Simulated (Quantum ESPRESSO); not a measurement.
## Quantum ESPRESSO run on LaNb3O9 (Cm, 26 atoms in the cell): self-consistent single point

Level of theory: LDA (PZ), GBRV 1.5 ultrasoft (LDA) pseudopotentials (plane waves; Quantum ESPRESSO 7.5).

Input as run:

```fortran
&CONTROL
 calculation = 'scf',
 prefix = 'lanb3o9',
 outdir = './tmp/',
 pseudo_dir = './',
 tprnfor = .true.,
 tstress = .true.,
/
&SYSTEM
 ibrav = 0,
 nat = 26,
 ntyp = 3,
 ecutwfc = 40,
 ecutrho = 320,
 occupations = 'smearing',
 smearing = 'gaussian',
 degauss = 0.0036749,
/
&ELECTRONS
 conv_thr = 1.0d-10,
/
ATOMIC_SPECIES
La   138.9055  la_lda_v1.uspp.F.UPF
Nb    92.9064  nb_lda_v1.uspp.F.UPF
O     15.9990  o_lda_v1.2.uspp.F.UPF
CELL_PARAMETERS {angstrom}
   8.4479750000    -2.8117150000     0.0000000000
   8.4479750000     2.8117150000     0.0000000000
  -5.6338380000     0.0000000000     8.0398900000
ATOMIC_POSITIONS {crystal}
La    0.3337200000    0.3337200000    0.0011300000
La    0.6732300000    0.6732300000    0.0018600000
Nb    0.5890000000    0.5890000000    0.2525900000
Nb    0.7502600000    0.7502600000    0.7358100000
Nb    0.0786800000    0.0786800000    0.7428400000
Nb    0.9289200000    0.9289200000    0.2605400000
Nb    0.2571800000    0.2571800000    0.2678000000
Nb    0.4182300000    0.4182300000    0.7517900000
O     0.5037200000    0.5037200000    0.0004300000
O     0.1021500000    0.5793900000    0.7702800000
O     0.5793900000    0.1021500000    0.7702800000
O     0.1788600000    0.1788600000    0.9986300000
O     0.8305800000    0.8305800000    0.0020300000
O     0.0051700000    0.0051700000    0.5008900000
O     0.6692400000    0.6692400000    0.4975900000
O     0.4364800000    0.9245000000    0.7763600000
O     0.9245000000    0.4364800000    0.7763600000
O     0.2586100000    0.7304700000    0.2334300000
O     0.7304700000    0.2586100000    0.2334300000
O     0.2782200000    0.7503000000    0.7675400000
O     0.7503000000    0.2782200000    0.7675400000
O     0.0831000000    0.5739600000    0.2250700000
O     0.5739600000    0.0831000000    0.2250700000
O     0.3390200000    0.3390200000    0.5034000000
O     0.4281600000    0.9074800000    0.2309700000
O     0.9074800000    0.4281600000    0.2309700000
K_POINTS {automatic}
3 3 2  0 0 0
```

Output, abridged:

```
     Message from routine setup:
     using ibrav=0 with symmetry is DISCOURAGED, use correct ibrav instead
     G-vector sticks info
     --------------------
     sticks:   dense  smooth     PW     G-vecs:    dense   smooth      PW
     Sum        4325    2165    625               249221    88089   13529

     bravais-lattice index     =            0
     lattice parameter (alat)  =      16.8254  a.u.
     unit-cell volume          =    2577.5116 (a.u.)^3
     number of atoms/cell      =           26
     number of atomic types    =            3
     number of electrons       =       208.00
     number of Kohn-Sham states=          125
     kinetic-energy cutoff     =      40.0000  Ry
     charge density cutoff     =     320.0000  Ry
     scf convergence threshold =      1.0E-10
     mixing beta               =       0.7000
     number of iterations used =            8  plain     mixing
     Exchange-correlation= SLA  PZ   NOGX NOGC
                           (   1   1   0   0   0   0   0)

     crystal axes: (cart. coord. in units of alat)
               a(1) = (   0.948827  -0.315795   0.000000 )
               a(2) = (   0.948827   0.315795   0.000000 )
               a(3) = (  -0.632760   0.000000   0.902994 )

     reciprocal axes: (cart. coord. in units 2 pi/alat)
               b(1) = (  0.526966 -1.583303  0.369264 )
               b(2) = (  0.526966  1.583303  0.369264 )
               b(3) = ( -0.000000  0.000000  1.107428 )

     ./la_lda_v1.uspp.F.UPF
     Pseudo is Ultrasoft + core correction, Zval = 11.0
     Using radial grid of  995 points,  8 beta functions with:
     Q(r) pseudized with  8 coefficients,  rinner =    1.700   1.700   1.700
                                                       1.700   1.700   1.700
                                                       1.700

     ./nb_lda_v1.uspp.F.UPF
     Pseudo is Ultrasoft + core correction, Zval = 13.0
   [... lines left out ...]
        24        O      tau(  24) = (   0.3248116   0.0000000   0.4545670  )
        25        O      tau(  25) = (   1.1211432   0.1513671   0.2085644  )
        26        O      tau(  26) = (   1.1211432  -0.1513671   0.2085644  )

     number of k points=     8  Gaussian smearing, width (Ry)=  0.0037
                       cart. coord. in units 2pi/alat
        k(    1) = (   0.0000000   0.0000000   0.0000000), wk =   0.1111111
        k(    2) = (   0.0000000   0.0000000  -0.5537138), wk =   0.1111111
        k(    3) = (   0.1756554   0.5277678   0.1230880), wk =   0.4444444
        k(    4) = (   0.1756554   0.5277678  -0.4306258), wk =   0.4444444
        k(    5) = (   0.3513109   0.0000000   0.2461761), wk =   0.2222222
        k(    6) = (   0.3513109   0.0000000  -0.3075377), wk =   0.2222222
        k(    7) = (  -0.0000000  -1.0555356  -0.0000000), wk =   0.2222222
        k(    8) = (  -0.0000000  -1.0555356  -0.5537138), wk =   0.2222222

     Dense  grid:   249221 G-vectors     FFT dimensions: (  96,  96, 108)

     Smooth grid:    88089 G-vectors     FFT dimensions: (  72,  72,  75)

     Initial potential from superposition of free atoms

     starting charge     207.9297, renormalised to     208.0000

     negative rho (up, down):  1.675E-01 0.000E+00
     Self-consistent Calculation

     iteration #  1     ecut=    40.00 Ry     beta= 0.70
     Davidson diagonalization with overlap
     ethr =  1.00E-02,  avg # of iterations =  2.0

     negative rho (up, down):  1.584E-01 0.000E+00

     total energy              =   -1489.39005726 Ry
     estimated scf accuracy    <      14.44773395 Ry

     iteration #  2     ecut=    40.00 Ry     beta= 0.70
     Davidson diagonalization with overlap
     ethr =  6.95E-03,  avg # of iterations =  5.9

     negative rho (up, down):  1.207E-01 0.000E+00

     total energy              =   -1481.40546250 Ry
     estimated scf accuracy    <      84.35570048 Ry

     iteration #  3     ecut=    40.00 Ry     beta= 0.70
     Davidson diagonalization with overlap
     ethr =  6.95E-03,  avg # of iterations =  5.4

     negative rho (up, down):  1.098E-01 0.000E+00

     total energy              =   -1497.00953703 Ry
     estimated scf accuracy    <       3.11729469 Ry

   [... 15 blocks of this kind left out ...]

     iteration # 19     ecut=    40.00 Ry     beta= 0.70
     Davidson diagonalization with overlap
     ethr =  6.21E-13,  avg # of iterations =  4.0

     negative rho (up, down):  1.317E-01 0.000E+00

     total energy              =   -1497.04436701 Ry
     estimated scf accuracy    <          2.7E-10 Ry

     iteration # 20     ecut=    40.00 Ry     beta= 0.70
     Davidson diagonalization with overlap
     ethr =  1.32E-13,  avg # of iterations =  4.0

     negative rho (up, down):  1.317E-01 0.000E+00
     End of self-consistent calculation

          k = 0.0000 0.0000 0.0000 ( 11021 PWs)   bands (ev):

   -48.2091 -48.1909 -48.1786 -48.1524 -48.1221 -48.1092 -24.4582 -24.4514
   -24.4321 -24.4304 -24.4154 -24.4051 -24.3755 -24.3738 -24.3712 -24.3670
   -24.3618 -24.3230 -24.3057 -24.2895 -24.2869 -24.2838 -24.2648 -24.2621
   -23.7376 -23.6792 -10.5948 -10.3286 -10.0833  -9.7936  -9.7579  -9.7074
    -9.6633  -9.6557  -9.5678  -9.4259  -9.3728  -9.3269  -9.2678  -9.1908
    -9.1086  -8.9811  -8.8864  -8.6449  -7.1721  -7.1446  -7.0025  -6.9869
    -6.7569  -6.7300   1.5111   1.7542   1.7605   1.8296   2.0098   2.0871
     2.1015   2.1415   2.3307   2.4187   2.4955   2.5630   2.7287   2.8199
     2.9815   3.1432   3.1703   3.2196   3.3160   3.4595   3.4997   3.5765
     3.6023   3.7848   3.8193   4.0728   4.0948   4.2693   4.3114   4.3266
     4.5125   4.5206   4.5764   4.6023   5.0936   5.3662   5.3672   5.4474
     5.4670   5.4968   5.5102   5.6734   5.7527   5.9600   5.9764   6.0972
     6.1004   6.1301   6.1504   6.1660   6.1993   6.2257   6.3873   6.5457
     8.3434   8.4309   8.8575   8.8893  10.0248  10.0669  10.1591  10.2082
    10.5299  10.6567  10.8239  10.9470  10.9941  10.9972  11.0621  11.0844
    11.0983  11.2050  11.2325  11.3118  11.3468

          k = 0.0000 0.0000-0.5537 ( 10978 PWs)   bands (ev):

   -48.2091 -48.1909 -48.1785 -48.1524 -48.1221 -48.1092 -24.4590 -24.4336
   -24.4304 -24.4259 -24.4155 -24.4085 -24.3852 -24.3756 -24.3709 -24.3703
   -24.3606 -24.3368 -24.3072 -24.2885 -24.2848 -24.2817 -24.2657 -24.2600
   -23.7349 -23.6791 -10.6155 -10.2512 -10.1372  -9.8618  -9.7901  -9.7615
    -9.6568  -9.5434  -9.4994  -9.4131  -9.3971  -9.3047  -9.2681  -9.1903
    -9.1069  -9.0155  -8.8306  -8.7227  -7.1725  -7.1439  -7.0035  -6.9806
    -6.7586  -6.7258   1.5454   1.7387   1.7863   1.8080   1.8991   2.0609
     2.0980   2.1699   2.3883   2.4286   2.5662   2.7077   2.7539   2.8094
     3.0022   3.0343   3.0776   3.1008   3.1690   3.3332   3.6404   3.6641
     3.6974   3.7395   3.8423   4.0288   4.1498   4.2812   4.4204   4.4576
   [... lines left out ...]
     the Fermi energy is     8.0898 ev
!    total energy              =   -1497.04436701 Ry
   [... lines left out ...]

     negative rho (up, down):  1.317E-01 0.000E+00

     Forces acting on atoms (cartesian axes, Ry/au):

     atom    1 type  1   force =     0.00105029    0.00000000    0.00108698
     atom    2 type  1   force =     0.00292047    0.00000000   -0.00024633
     atom    3 type  2   force =     0.00450925    0.00000000   -0.01063194
     atom    4 type  2   force =     0.00170816    0.00000000    0.00252511
     atom    5 type  2   force =    -0.01375158    0.00000000    0.01648434
     atom    6 type  2   force =     0.00932404    0.00000000   -0.01817374
   [... 15 lines left out ...]
     atom   22 type  3   force =     0.00289773    0.01140050    0.00167846
     atom   23 type  3   force =     0.00289773   -0.01140050    0.00167846
     atom   24 type  3   force =    -0.00391546    0.00000000   -0.00937924
     atom   25 type  3   force =     0.00905785    0.00627348    0.00391380
     atom   26 type  3   force =     0.00905785   -0.00627348    0.00391380

     Total force =     0.077957     Total SCF correction =     0.000017

     negative rho (up, down):  1.317E-01 0.000E+00
          total   stress  (Ry/bohr**3)                   (kbar)     P=     -125.49
  -0.00084579   0.00000000   0.00001041         -124.42        0.00        1.53
  -0.00000000  -0.00084286  -0.00000000           -0.00     -123.99       -0.00
   0.00001041   0.00000000  -0.00087061            1.53        0.00     -128.07

   JOB DONE.
```

The run converged in 20 iterations.

The starting cell comes from a database of computed structures (which also holds hypothetical and non-ambient phases and stackings), without a prior relaxation at this level. With a pressure of about -13 GPa the cell is away from its equilibrium volume at this level.

Cost on one core of a shared machine: roughly 20 min.
